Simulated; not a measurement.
zinc blende ZnS, (111) cell, strained to ZnSe (held in plane at the lattice of ZnSe): strain +5.31 and +5.31 % in plane, -2.85 % along the normal after relaxing.

```
CELL_PARAMETERS angstrom
      4.05376     0.00000     0.00000
     -2.02688     3.51066     0.00000
      0.00000     0.00000     9.16021
ATOMIC_POSITIONS crystal
  Zn 0.00000 0.00000 0.99628
  S  0.00000 0.00000 0.25372
  Zn 0.33333 0.66667 0.32961
  S  0.33333 0.66667 0.58705
  Zn 0.66667 0.33333 0.66295
  S  0.66667 0.33333 0.92039
```

Methods: PBE (plane waves to 420 eV, PAW); HSE06 (plane waves to 420 eV, PAW); HSE06 with spin-orbit coupling (plane waves to 420 eV, PAW). Geometries and values that name no level are of the first. Values not marked SOC have no spin–orbit coupling; PBE gaps are too small against experiment. Its k-point mesh 6×6×2, Fermi–Dirac width 0.01 eV. HSE06 ran on meshes of its own (6×6×2); its edges and gaps are taken over the mesh and over extra points off it, mostly where PBE has its edges.

All levels ran on one geometry.

```json
[
 {"level": "HSE06", "mesh": "6×6×2", "gap (eV)": "2.61", "valence edge over the mean potential (eV)": "1.00", "conduction edge (eV)": "3.61"},
 {"level": "HSE06+SOC", "mesh": "6×6×2", "gap (eV)": "2.61", "valence edge over the mean potential (eV)": "1.01", "conduction edge (eV)": "3.61"}
]
```
